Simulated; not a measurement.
Cubic perovskite SrHfO3 (cubic high-temperature phase) was calculated with r²SCAN (plane waves, PAW).

Run with plane-wave cutoff 560 eV, 8×8×8 k mesh, Fermi–Dirac smearing 0.01 eV, scalar-relativistic PAW data made under PBE.

Cell (measured lattice):

```
HfSrO3
1.0
    4.11380     0.00000     0.00000
    0.00000     4.11380     0.00000
    0.00000     0.00000     4.11380
O Sr Hf
3 1 1
Direct
  0.50000   0.00000   0.00000
  0.00000   0.50000   0.00000
  0.00000   0.00000   0.50000
  0.50000   0.50000   0.50000
  0.00000   0.00000   0.00000
```

### Question
Estimate the band gap and smallest direct gap on the k points sampled that the calculation returns.

### Answer

- band gap = 4.38 eV
- smallest direct gap on the k points sampled = 4.59 eV

Note: held by symmetry at 0 K, a high-temperature phase can be a saddle point; cell and atoms aren't relaxed at this level (pressure 0.6 GPa).

Spin–orbit coupling is not included.

Static lattice: no zero-point or thermal effects.
